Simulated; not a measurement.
Surface energy of the (110) surface of zinc-blende CuI in its 1x1 cell (cut with top plane Cu + I, bottom plane Cu + I), outermost plane spacing 2.15 Å in the ideal cut, worked from total energies, which count from the potentials' own zero.

Computed with HSE06, at the PBE geometry (plane waves to 420 eV, PAW).

Set-up: 12 atoms, Cu6I6, 10.7 Å thick at the start; mesh 4x3x1; 0.025 eV smearing; dipole correction on; single point; on the structure that PBE left under its start's symmetry; no spin, no spin-orbit, no U.

```tsv
quantity	value
slab, Cu6I6	-84854.3770 eV
bulk cell, CuI, on the slab's in-plane mesh	-14142.4458 eV
area of one face	26.139 Å²
```

What surface energy follows, as the mean over the slab's two faces?

the slab holds N = 6 bulk cells, so E(slab) − N·E(bulk) = 0.298 eV. Divided by 2A = 52.28 Å² this is 5.7 meV/Å², and with 1 eV/Å² = 16.02 J/m², γ = 0.09 J/m².
